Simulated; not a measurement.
This concerns the formation energy of V_Be in Be (hcp, P6₃/mmc). Reaction: 35 Be (hcp) → cell A.

Cell A: a supercell of 36 sites of Be (hcp, P6₃/mmc) with one empty Be site amid 12 Be; spin state with PBE: run without spin, k-point mesh 6×6×5.
```yaml
crystal:
  lattice:
    - [6.79172, 0.00000, 0.00000]
    - [-3.39586, 5.88180, 0.00000]
    - [0.00000, 0.00000, 7.12509]
  atoms:
    - { symbol: Be, position: [0.10959, 0.21918, 0.24803] }
    - { symbol: Be, position: [0.00000, 0.00000, 0.50000] }
    - { symbol: Be, position: [0.10959, 0.21918, 0.75197] }
    - { symbol: Be, position: [0.99809, 0.33194, 0.00000] }
    - { symbol: Be, position: [0.11147, 0.55573, 0.24949] }
    - { symbol: Be, position: [0.00108, 0.33442, 0.50000] }
    - { symbol: Be, position: [0.11147, 0.55573, 0.75051] }
    - { symbol: Be, position: [0.99809, 0.66615, 0.00000] }
    - { symbol: Be, position: [0.10959, 0.89041, 0.24803] }
    - { symbol: Be, position: [0.00108, 0.66665, 0.50000] }
    - { symbol: Be, position: [0.10959, 0.89041, 0.75197] }
    - { symbol: Be, position: [0.33385, 0.00191, 0.00000] }
    - { symbol: Be, position: [0.44008, 0.22004, 0.24894] }
    - { symbol: Be, position: [0.33335, 0.99892, 0.50000] }
    - { symbol: Be, position: [0.44008, 0.22004, 0.75106] }
    - { symbol: Be, position: [0.33385, 0.33194, 0.00000] }
    - { symbol: Be, position: [0.44427, 0.55573, 0.24949] }
    - { symbol: Be, position: [0.33335, 0.33442, 0.50000] }
    - { symbol: Be, position: [0.44427, 0.55573, 0.75051] }
    - { symbol: Be, position: [0.33333, 0.66667, 0.00000] }
    - { symbol: Be, position: [0.44427, 0.88853, 0.24949] }
    - { symbol: Be, position: [0.33333, 0.66667, 0.50000] }
    - { symbol: Be, position: [0.44427, 0.88853, 0.75051] }
    - { symbol: Be, position: [0.66806, 0.00191, 0.00000] }
    - { symbol: Be, position: [0.77996, 0.22004, 0.24894] }
    - { symbol: Be, position: [0.66558, 0.99892, 0.50000] }
    - { symbol: Be, position: [0.77996, 0.22004, 0.75106] }
    - { symbol: Be, position: [0.66667, 0.33333, 0.00000] }
    - { symbol: Be, position: [0.77996, 0.55992, 0.24894] }
    - { symbol: Be, position: [0.66667, 0.33333, 0.50000] }
    - { symbol: Be, position: [0.77996, 0.55992, 0.75106] }
    - { symbol: Be, position: [0.66806, 0.66615, 0.00000] }
    - { symbol: Be, position: [0.78082, 0.89041, 0.24803] }
    - { symbol: Be, position: [0.66558, 0.66665, 0.50000] }
    - { symbol: Be, position: [0.78082, 0.89041, 0.75197] }
```

Reference: Be (hcp, P6₃/mmc), 36 atoms in the cell, the relaxed perfect crystal repeated, atoms not moved again, k-point mesh 6×6×5 on the run's own vectors.

All numbers come from an electronic-structure code, plane waves with PAW, its PAW set soft_1, cutoff 500 eV. The structures are at rest with PBE, within the held lattices; other levels are single points on them. Neutral cells; Fermi-Dirac smearing of at most 0.10 eV in the solids, energies taken to zero width. The lattices are those relaxed with PBE, so at other levels the solids can be strained. Larger cells are relaxed from a start prepared with the learned potential CHGNet, on a coarser mesh till forces fall under 0.03 eV/Å, which some starts already meet. A dispersion term (D3(BJ), or D4 for r2SCAN) was computed beside these levels and is taken off wherever the name lacks it. Space groups of crystals are read within 0.01 Å. No zero-point or thermal terms. No structure search was made; lower ones may exist. No correction for cell size. Mesh and cell size may move defect energies by 0.1 eV or more. Cell A has symmetry P-6m2 within 0.02 Å and got no random move, so less symmetric positions, which may lie lower, weren't tried.

Q: Predict the value from r2SCAN.

A: 0.97 eV, for 35 Be (hcp) → cell A.
